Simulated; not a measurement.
Starting geometry of a relaxation of a model of amorphous Al44O72H4 on silicon (001), as an ab initio quench left it, thermal displacements included (the thermostat lags, so the frame can be far hotter than the set 300 K). It is a model cell: composition and starting density were chosen by hand.

```
CELL_PARAMETERS angstrom
     10.94000     0.00000     0.00000
      0.00000    10.94000     0.00000
      0.00000     0.00000    22.89776
ATOMIC_POSITIONS crystal
  Si 0.99107 0.23566 0.00851
  Si 0.24673 0.97709 0.00864
  Si 0.93416 0.81393 0.02485
  Si 0.22851 0.52152 0.01048
  Si 0.51894 0.22152 0.02277
  Si 0.77202 0.96588 0.02566
  Si 0.49674 0.72265 0.01650
  Si 0.72250 0.51830 0.01991
  Si 0.11519 0.38330 0.06945
  Si 0.36236 0.11661 0.06980
  Si 0.11639 0.86781 0.06387
  Si 0.36471 0.60859 0.07489
  Si 0.62662 0.36460 0.07504
  Si 0.88390 0.11597 0.07446
  Si 0.60571 0.87110 0.06883
  Si 0.86664 0.63368 0.07525
  Si 0.00000 0.00000 0.13255
  Si 0.25000 0.25000 0.13255
  Si 0.00000 0.50000 0.13255
  Si 0.25000 0.75000 0.13255
  Si 0.50000 0.00000 0.13255
  Si 0.75000 0.25000 0.13255
  Si 0.50000 0.50000 0.13255
  Si 0.75000 0.75000 0.13255
  Si 0.12495 0.12495 0.19225
  Si 0.37495 0.37495 0.19225
  Si 0.12495 0.62495 0.19225
  Si 0.37495 0.87495 0.19225
  Si 0.62495 0.12495 0.19225
  Si 0.87495 0.37495 0.19225
  Si 0.62495 0.62495 0.19225
  Si 0.87495 0.87495 0.19225
  Si 0.00000 0.25000 0.25199
  Si 0.25000 0.00000 0.25199
  Si 0.00000 0.75000 0.25199
  Si 0.25000 0.50000 0.25199
  Si 0.50000 0.25000 0.25199
  Si 0.75000 0.00000 0.25199
  Si 0.50000 0.75000 0.25199
  Si 0.75000 0.50000 0.25199
  Si 0.12495 0.37495 0.31169
  Si 0.37495 0.12495 0.31169
  Si 0.12495 0.87495 0.31169
  Si 0.37495 0.62495 0.31169
  Si 0.62495 0.37495 0.31169
  Si 0.87495 0.12495 0.31169
  Si 0.62495 0.87495 0.31169
  Si 0.87495 0.62495 0.31169
  Si 0.02013 0.01413 0.37414
  Si 0.25251 0.25558 0.37330
  Si 0.98654 0.48019 0.36520
  Si 0.25534 0.74383 0.37570
  Si 0.47111 0.98120 0.36139
  Si 0.73471 0.24503 0.37273
  Si 0.51117 0.50570 0.37975
  Si 0.73423 0.73693 0.37358
  Si 0.16203 0.13503 0.44133
  Si 0.40661 0.33327 0.42722
  Si 0.12075 0.59494 0.42813
  Si 0.40078 0.80996 0.44026
  Si 0.54469 0.15394 0.40451
  Si 0.83920 0.37402 0.44076
  Si 0.56572 0.68004 0.42866
  Si 0.84969 0.88914 0.40984
  Al 0.46755 0.91141 0.78168
  Al 0.37490 0.32288 0.54168
  Al 0.21686 0.47019 0.70650
  Al 0.83158 0.57077 0.88501
  Al 0.16956 0.85891 0.83947
  Al 0.15725 0.48961 0.57605
  Al 0.29133 0.78534 0.73015
  Al 0.94174 0.73594 0.81390
  Al 0.69869 0.01197 0.49096
  Al 0.77779 0.95387 0.88502
  Al 0.99775 0.09705 0.81763
  Al 0.66090 0.74862 0.81418
  Al 0.68241 0.11899 0.80914
  Al 0.48132 0.84542 0.54689
  Al 0.93145 0.43466 0.64429
  Al 0.55757 0.57781 0.91681
  Al 0.97475 0.43486 0.79567
  Al 0.20788 0.56394 0.82388
  Al 0.43458 0.56793 0.61064
  Al 0.87770 0.73356 0.63835
  Al 0.11661 0.34518 0.48619
  Al 0.26773 0.77102 0.57500
  Al 0.81510 0.21806 0.56271
  Al 0.11064 0.90454 0.63650
  Al 0.36531 0.34710 0.91198
  Al 0.71769 0.93197 0.59760
  Al 0.57812 0.37422 0.82415
  Al 0.87616 0.54491 0.52797
  Al 0.51451 0.43026 0.71287
  Al 0.20069 0.28353 0.82641
  Al 0.60923 0.14506 0.92355
  Al 0.64537 0.41580 0.60868
  Al 0.26003 0.74572 0.93560
  Al 0.17805 0.08718 0.92020
  Al 0.40825 0.18389 0.75107
  Al 0.17928 0.15351 0.71017
  Al 0.60532 0.14717 0.68334
  Al 0.33777 0.06786 0.61342
  Al 0.38015 0.08607 0.48045
  Al 0.00084 0.79450 0.52101
  Al 0.77242 0.56750 0.74209
  Al 0.58400 0.73470 0.67148
  Al 0.88270 0.21680 0.70754
  Al 0.00769 0.69768 0.93248
  O  0.80117 0.51290 0.46485
  O  0.63039 0.11257 0.00095
  O  0.26249 0.15816 0.78165
  O  0.06050 0.82946 0.78985
  O  0.07855 0.67494 0.48247
  O  0.33447 0.87371 0.97298
  O  0.43096 0.93407 0.48781
  O  0.16354 0.63507 0.97067
  O  0.86430 0.41955 0.86136
  O  0.78729 0.50614 0.95493
  O  0.49828 0.43747 0.88491
  O  0.90463 0.26557 0.62543
  O  0.67977 0.70657 0.74025
  O  0.95250 0.87688 0.64996
  O  0.85231 0.27947 0.49683
  O  0.18024 0.05463 0.64806
  O  0.58337 0.53226 0.65998
  O  0.48658 0.31913 0.76380
  O  0.27435 0.60714 0.58544
  O  0.40516 0.14361 0.67460
  O  0.21545 0.34377 0.55732
  O  0.88939 0.87974 0.48417
  O  0.25807 0.69872 0.85406
  O  0.90079 0.38427 0.73123
  O  0.52595 0.07114 0.77031
  O  0.80227 0.47153 0.59180
  O  0.62767 0.02147 0.87251
  O  0.60193 0.61348 0.99882
  O  0.50124 0.71627 0.60120
  O  0.75462 0.00131 0.42291
  O  0.00654 0.12771 0.73200
  O  0.87631 0.59691 0.67987
  O  0.68033 0.63461 0.86922
  O  0.57242 0.11556 0.47435
  O  0.18660 0.31336 0.70635
  O  0.26960 0.22080 0.89034
  O  0.78802 0.06209 0.54875
  O  0.63281 0.01443 0.64515
  O  0.43581 0.68849 0.93821
  O  0.12401 0.02115 0.85366
  O  0.02059 0.43909 0.54299
  O  0.36151 0.74624 0.51094
  O  0.30447 0.89259 0.78894
  O  0.46203 0.81742 0.71439
  O  0.38398 0.16688 0.55628
  O  0.36356 0.91709 0.59286
  O  0.07706 0.16112 0.96419
  O  0.78533 0.97698 0.95583
  O  0.21975 0.79705 0.65979
  O  0.83683 0.07561 0.83883
  O  0.47096 0.22608 0.95101
  O  0.89102 0.29649 0.96156
  O  0.29267 0.42358 0.84010
  O  0.63215 0.88905 0.53465
  O  0.65152 0.23969 0.85319
  O  0.31117 0.43571 0.96815
  O  0.48334 0.43880 0.57346
  O  0.25510 0.62822 0.74815
  O  0.08837 0.49511 0.64975
  O  0.37381 0.46680 0.67744
  O  0.61766 0.30302 0.66510
  O  0.53070 0.83100 0.83532
  O  0.04238 0.25963 0.82590
  O  0.12375 0.86242 0.56063
  O  0.72475 0.78605 0.63214
  O  0.87579 0.59469 0.79913
  O  0.73402 0.15597 0.73496
  O  0.90426 0.69542 0.56274
  O  0.81730 0.83329 0.83607
  O  0.64330 0.46884 0.77336
  O  0.11701 0.82261 0.91388
  O  0.18744 0.47695 0.45979
  H  0.84249 0.35356 0.98376
  H  0.68424 0.28992 0.57185
  H  0.90191 0.37483 0.89729
  H  0.61181 0.66656 0.48714
```

Method: PBE, scalar-relativistic without spin-orbit coupling (plane waves to 420 eV, PAW). Sampling: the zone centre alone; Fermi-Dirac width 0.05 eV; no spin polarisation. The cell may change along c alone.

Cut-offs for bonds: Si-Si 2.60 Å, Si-Al 2.55 Å, Si-O 2.12 Å, Si-H 1.70 Å, Al-Al 2.66 Å, Al-O 2.32 Å, Al-H 1.82 Å, O-O 1.58 Å, O-H 1.16 Å, H-H 0.90 Å. Two cations that share two anions don't count as bonded, nor two that share one unless they lie closer than Si-Si 2.38 Å, Si-Al 2.48 Å, Al-Al 2.59 Å.

Problem. What does the relaxation do?

Solution. The energy falls by 84 meV/atom in 22 steps, and the largest force component goes from 2.60 to 0.020 eV/Å. The run converged. The volume changes by +0.4 %, to 2752.1 Å³ (the energy change holds a step of up to some meV/atom where a fresh plane-wave basis is taken at the new cell). Stress components of up to 1.4 GPa stay. Mean coordination at one set of cut-offs (metal atoms count anions alone where O, N, F or Cl are present; crystal and film together): Si 3.89 to 3.95, Al 4.02 to 4.05, O 2.78 to 2.79, H 1.25 to 1.25. A later run seeded with moments lost them.

Problem. Which 12 atoms move most, and how (Å, apart from the cell's own change and a common shift)?

Solution. 
| atom | dx | dy | dz |
|---|---|---|---|
| O156 | 0.47 | -0.08 | -0.11 |
| O114 | 0.11 | -0.31 | 0.34 |
| O143 | -0.06 | 0.14 | 0.44 |
| Si7 | -0.34 | 0.23 | -0.11 |
| O129 | 0.30 | 0.27 | -0.15 |
| Si64 | 0.15 | 0.22 | 0.33 |
| Si6 | 0.33 | -0.23 | -0.12 |
| Al108 | 0.27 | 0.18 | 0.25 |
| Al72 | -0.08 | -0.10 | 0.38 |
| H183 | -0.15 | -0.35 | -0.05 |
| Si3 | 0.17 | -0.27 | 0.17 |
| O152 | -0.10 | -0.34 | 0.08 |
